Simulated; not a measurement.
**Input and output of a self-consistent single point for CaPdF6 (R-3, 8 atoms in the cell) (unnamed code)**

Computed with PBEsol, PAW files made with PBE (plane waves; the unnamed code).

The input file:

Unnamed-code input:
```yaml
# CaPdF6
crystal:
  lattice:
    - [2.570505, 1.484082, 4.891793]
    - [-2.570505, 1.484082, 4.891793]
    - [0.000000, -2.968164, 4.891793]
  atoms:
    - { symbol: Ca, position: [0.500000, 0.500000, 0.500000] }
    - { symbol: Pd, position: [0.000000, 0.000000, 0.000000] }
    - { symbol: F, position: [0.384490, 0.063807, 0.781740] }
    - { symbol: F, position: [0.615510, 0.936193, 0.218260] }
    - { symbol: F, position: [0.781740, 0.384490, 0.063807] }
    - { symbol: F, position: [0.218260, 0.615510, 0.936193] }
    - { symbol: F, position: [0.063807, 0.781740, 0.384490] }
    - { symbol: F, position: [0.936193, 0.218260, 0.615510] }
kpoints:
  mp_grid: { grid: [4, 4, 4] }
hamiltonian:
  xc: pbesol
  pseudopotentials: { paw: { folder: ./paw }, kind: paw }
scf:
  occupations: { method: fermi_dirac, width: 0.05 }
output:
  forces: true
  eigenvalues: true
  stress: true
```

Log, with long lists cut:

```
WARN basis.ecutwfc = 420 eV, the default
WARN dft: RAYON_NUM_THREADS=1 ignored (pool sized by the plan → 1); use --threads N
Pseudopotentials: kind: paw
Pseudopotential: Ca, paw, valence charge 10
Pseudopotential: Pd, paw, valence charge 18
Pseudopotential: F, paw, valence charge 7
Crystal: 8 atoms, lattice volume = 111.968 Å³
Basis set: ecut = 420 eV, 2201 PW (Γ), exchange–correlation on 80×80×80 points (8 copies of the dense FFT grid, shifted against one another)
Bands: 43, of which v1, the nominal top of the filled ones, is band 35 counted from 1 (34 counted from 0)
Symmetry: 6 space group operations
Space group: R-3 (ITA 148), of the structure as read, at distance tolerance 4.8e-5 Å
k-points: 14 of 64
PAW frozen core: Ca, regenerated for the run's functional, and the local potential with it
PAW frozen core: Pd, regenerated for the run's functional, and the local potential with it
PAW frozen core: F, regenerated for the run's functional, and the local potential with it
Initial density: superposition of atomic densities (chi_scale 0.1, normalization cell, long waves kept (reshape's long-wave potential 0.01 eV rms))
Initial wavefunctions: pseudopotential atomic-orbital guess
Eigensolver: davidson
Functional: x = pbesol(κ = 0.804, μ = 0.12345679012345678), c = pbesol(β = 0.046)
SCF iter   1: F=—  HF=-13510.137701 eV  |F-HF|=—  |Δ(HF+E_count)|=         —  Δρ=1.28e-1  dr2=1.94e1  ethr=3.10e-3  ⟨swp⟩=12.2  Hψ=3116  notcnv=0
all-band conjugate gradients solve this SCF's bands
preconditioner: auto → Resta (q_TF=auto, 2.523 Å⁻¹)
SCF iter   2: F=—  HF=-13505.650794 eV  |F-HF|=—  |Δ(HF+E_count)|=    4.49e0  Δρ=5.28e-2  dr2=2.73e0  ethr=3.10e-3  ⟨swp⟩=3.5  Hψ=1303  notcnv=0  defer=29
SCF iter   3: F=—  HF=-13505.084205 eV  |F-HF|=—  |Δ(HF+E_count)|=   5.67e-1  Δρ=2.80e-2  dr2=7.37e-1  ethr=3.10e-3  ⟨swp⟩=2.9  Hψ=917  notcnv=0  defer=29
SCF iter   4: F=—  HF=-13504.870296 eV  |F-HF|=—  |Δ(HF+E_count)|=   2.14e-1  Δρ=8.49e-3  dr2=1.57e-1  ethr=1.05e-3  ⟨swp⟩=4.4  Hψ=1254  notcnv=0  defer=24
SCF iter   5: F=—  HF=-13504.826333 eV  |F-HF|=—  |Δ(HF+E_count)|=   4.40e-2  Δρ=4.12e-3  dr2=2.35e-2  ethr=2.25e-4  ⟨swp⟩=3.9  Hψ=1167  notcnv=0  defer=24
SCF iter   6: F=—  HF=-13504.825249 eV  |F-HF|=—  |Δ(HF+E_count)|=   1.08e-3  Δρ=1.03e-3  dr2=1.07e-3  ethr=3.36e-5  ⟨swp⟩=2.7  Hψ=1032  notcnv=0  defer=24
SCF iter   7: F=—  HF=-13504.826052 eV  |F-HF|=—  |Δ(HF+E_count)|=   8.03e-4  Δρ=3.34e-4  dr2=1.35e-4  ethr=1.52e-6  ⟨swp⟩=2.0  Hψ=971  notcnv=0  defer=24
SCF iter   8: F=—  HF=-13504.826233 eV  |F-HF|=—  |Δ(HF+E_count)|=   1.81e-4  Δρ=7.67e-5  dr2=6.77e-6  ethr=1.93e-7  ⟨swp⟩=2.0  Hψ=879  notcnv=0  defer=24
SCF iter   9: F=—  HF=-13504.826253 eV  |F-HF|=—  |Δ(HF+E_count)|=   1.96e-5  Δρ=1.30e-5  dr2=2.38e-7  ethr=9.67e-9  ⟨swp⟩=2.0  Hψ=891  notcnv=0  defer=24
SCF iter  10: F=-13504.826254 eV  HF=-13504.826254 eV  |F-HF|=1.71e-8  |Δ(HF+E_count)|=   6.61e-7  Δρ=2.94e-6  dr2=1.31e-8  ethr=1.43e-10  ⟨swp⟩=11.6  Hψ=2748  notcnv=0
SCF 1 converged in 10 iterations: F = -13504.826254 eV  dr2 = 1.31e-8
SCF converged after 10 iterations
Free energy (F): -13504.826254 eV
Harris-Foulkes:  -13504.826254 eV  (|F-HF|=1.71e-8)
Internal energy: -13504.826254 eV  (E = F + TS)
E sigma→0 (E₀):  -13504.826254 eV
Fermi energy:    3.910452 eV
--- Per-component energies (eV) ---
  E_band       = -828.812223
  E_kinetic    = 1870.296990
  E_local      = -7957.775218  (includes V_loc(G=0)·N_el)
  E_nonlocal   = 986.698523
  E_hartree    = 3054.982621
  E_xc         = -715.534507
  E_vxc        = -914.811300  (∫ρ·V_xc dr)
  E_paw        = -5770.345341  (= ΣΔE_a)
  E_vpaw       = -923.193556  (= ΣTr[D̂ρ^β])
  E_aug_tail   = 0.004284  (compensation charges beyond the density's cutoff)
  E_ewald      = -4973.829582
  E_core_change = 0.675976  (= ΣΔE_core)
  E_smearing   = -0.000000  (= −TS)
  E_closure    = 0.000000  (closes the sum)
  Σ components = -13504.826254   (vs F -13504.826254, Δ=0.00e0)
--- Forces (eV/Å), atoms counted from 1 ---
  atom   1  Ca    -0.00000000     0.00000000     0.00000000
  atom   2  Pd     0.00000000     0.00000000     0.00000000
  atom   3  F     -0.08569655    -0.03123596    -0.01851263
  atom   4  F      0.08569655     0.03123596     0.01851263
  atom   5  F      0.06989940    -0.05859741    -0.01851263
  atom   6  F     -0.06989940     0.05859741     0.01851263
  atom   7  F      0.01579714     0.08983336    -0.01851263
  atom   8  F     -0.01579714    -0.08983336     0.01851263
  max |Σ_I F_I| component: 0.00e0 eV/Å
--- Stress (GPa, compression-positive) ---
       -0.331189       0.000002      -0.000000
       -0.000002      -0.331189      -0.000000
       -0.000000       0.000000      -0.508930
  P = ⅓ Tr σ = -0.3904 GPa (-3.904 kbar)
  The stress holds the Pulay correction. Without it, at fixed plane waves, as pw.x and ABINIT print it: P = -0.7996 GPa
--- Band table (eV; the first three rows and the last of 14) ---
  k-point 0: bands = ["-82.4658", "-48.1719", "-48.1208", "-48.1208", "-34.2149", "-18.7001", "-18.3157", "-18.2792", "-18.2792", "-18.2026", "-18.2026", "-15.1166", "-15.1166", "-15.0769", "-3.0495", "-3.0495", "-2.0185", "-1.7644", "-1.7580", [...]
  k-point 1: bands = ["-82.4658", "-48.1719", "-48.1208", "-48.1208", "-34.2146", "-18.7205", "-18.3983", "-18.3828", "-18.1918", "-18.1554", "-18.1076", "-15.1306", "-15.1236", "-15.0927", "-2.9911", "-2.9713", "-1.8725", "-1.8160", "-1.6751", [...]
  k-point 2: bands = ["-82.4658", "-48.1719", "-48.1209", "-48.1208", "-34.2144", "-18.7365", "-18.4437", "-18.4318", "-18.1672", "-18.1047", "-18.0490", "-15.1456", "-15.1306", "-15.1080", "-2.9427", "-2.8894", "-1.8883", "-1.6575", "-1.5025", [...]
  k-point 13: bands = ["-82.4658", "-48.1719", "-48.1208", "-48.1208", "-34.2147", "-18.7849", "-18.4049", "-18.4049", "-18.2056", "-18.0590", "-18.0590", "-15.1428", "-15.1428", "-15.1154", "-2.9030", "-2.9030", "-1.8296", "-1.5722", "-1.5722", [...]
```

The run converged in 10 iterations.

The starting cell comes from a database of computed structures (which also holds hypothetical and non-ambient phases and stackings), without a prior relaxation at this level. The unnamed code's pressure includes its estimate of the finite-basis (Pulay) stress.
